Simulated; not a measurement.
Take NaOH (space group P2_1/m, No. 11; a = 3.4046 Å, b = 3.3708 Å, c = 5.6976 Å, α = 90.00°, β = 107.23°, γ = 90.00°; layered, stacked along the Cartesian z axis) as the base.

Levels (PAW): PBEsol (420 eV, no SOC); HSE06 (420 eV, no SOC).

Its gap is 2.99 eV with PBEsol and 4.83 eV with HSE06.

Now apply this change: cell and atoms relaxed at a pressure of 0.7 GPa.

With PBEsol the gap becomes 3.08 eV.

Q: If the HSE06 correction stayed the same, what would the HSE06 gap be, and what does the HSE06 run give?

A: A rigid correction of +1.84 eV gives 4.92 eV. The HSE06 run gives 4.93 eV, so the two effects roughly add.

Single points use the geometry relaxed with PBEsol. Load acts through the strain it causes; cell and atoms are relaxed under it. Whether these cells are dynamically stable was not tested. No dispersion term is included in the PBEsol runs.
